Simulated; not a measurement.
Defect calculation: Cs interstitial in bulk 2H MoS2

Calculation: PBE-D3(BJ), PAW (plane waves to 420 eV). A supercell of 54 sites (3×3×1 repeats of a cell of 6 atoms) was used; the energies come from a 3×3×2 Γ-centred sampling of its zone. Site at the start: void with 6S nearest. Finite-size correction: monopole term and site-potential alignment. Dielectric constants: PBE linear response of the host. Host gap at this level: 0.77 eV. Finite-size and sampling errors can reach tenths of an eV here. PBE underestimates the host's gap, which shifts levels and can delocalise carriers. Spin–orbit coupling is left out, which matters for these heavy elements. Each state is the lowest found from its start.

The name describes the start; the neighbours show where the atoms ended. The supercell was held at the lattice of pure MoS2, so the layers couldn't move apart as a whole to make room for the large Cs atom. The Cs–S distances are therefore squeezed, and shorter than in a crystal free to expand.

Charges with a result: +1, 0. Others weren't obtained, and one of them could lie lower, also by skipping a charge.

| charge | moment (μB) | largest move off a lattice site (Å) | neighbours of the last Cs atom of the defect at the end (Å) | image correction with alignment (eV) |
|---|---|---|---|---|
| +1† | not spin-polarised | 0.42 | S 2.70, S 2.70, S 2.70, S 2.70, S 2.70, S 2.70 | 0.57 |
| 0† | quenched | 0.42 | S 2.70, S 2.70, S 2.70, S 2.70, S 2.70, S 2.70 | 0.00 |

† Not settled in this cell, so no level is given: charge +1: carriers not clearly localised; charge 0: a level filled in part, carriers not clearly localised, level within 0.1 eV of a band edge or past it.

Starting moments that weren't kept: charge 0 began with 1 μB and ended with 0.0.

Flagged in the runs: a doubtful potential alignment, a host whose relaxation on this sampling wasn't shown to rest, a strain field that reaches the edge of the cell.
